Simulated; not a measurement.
The parent structure is ZnCu2GeS4 (space group I-4, No. 82; a = 5.3598 Å, c = 10.6502 Å).

(Cell as relaxed with PBE.)

Levels (PAW): PBE (420 eV, no SOC); PBEsol (420 eV, without spin-orbit coupling).

Each level relaxes its own structure.

| quantity | PBE | PBEsol |
|---|---|---|
| volume per atom | 19.12 Å³ | 18.18 Å³ |
| lattice parameter a | 536.0 pm | 526.7 pm |
| lattice parameter c | 1065.0 pm | 1048.5 pm |
| band gap | 0.47 eV | 0.60 eV |
| gap character | direct at Γ | direct at Γ |
| electron mass | 0.10 mₑ along c, 0.11 mₑ across | 0.11 mₑ along c, 0.12 mₑ across |
| hole mass | 0.12 mₑ along c, 0.94 mₑ across | 0.13 mₑ along c, 0.80 mₑ across |

PBE's volume per atom lies 0.945 Å³ above PBEsol's (5.2 %); PBE's lattice parameter a lies 9.3 pm above PBEsol's (1.8 %); PBE's lattice parameter c lies 16.5 pm above PBEsol's (1.6 %); PBE's band gap lies 0.13 eV below PBEsol's; the two agree on the gap character. Neither level is exact; PBEsol is the comparison here, not a measurement.

Masses are band curvatures over ±0.01 Å⁻¹ around the edge. Whether these cells are dynamically stable was not tested. The final runs are not spin-polarised.
